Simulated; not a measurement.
Ag with two functionals, Ag interstitial (started 1.78 Å from the nearest host atom)

Base system: a 12-atom supercell of Ag in the fcc (Cu type) structure (space group Fm-3m, No. 225; a = 4.1486 Å) at its relaxed geometry.

(Cell as relaxed with PBE.)

Levels (PAW): PBE (420 eV, no spin-orbit coupling); r2SCAN (500 eV, scalar-relativistic without spin-orbit coupling).

Each level relaxes its own structure.

One thing is altered: a neutral Ag interstitial (started 1.80 Å from the nearest host atom), atoms relaxed at fixed cell, starting from a slightly rattled geometry.

```csv
quantity,PBE,r2SCAN
final site of the added atom,11 Ag at 2.42–3.73 Å,(withheld)
pressure,19.3 GPa,(withheld)
largest displacement of a host atom from its site in the perfect cell,1.14 Å,(withheld)
```

Predict the r2SCAN column.


- final site of the added atom, r2SCAN: 11 Ag at 2.40–3.70 Å
- pressure, r2SCAN: 21.5 GPa
- largest displacement of a host atom from its site in the perfect cell, r2SCAN: 1.13 Å

They disagree on the final site of the added atom; PBE's pressure lies 2.2 GPa below r2SCAN's. Neither level is exact; r2SCAN is the comparison here, not a measurement.

The cell is small, so the values are those of an ordered compound at a high defect concentration; dilute-limit values will differ.
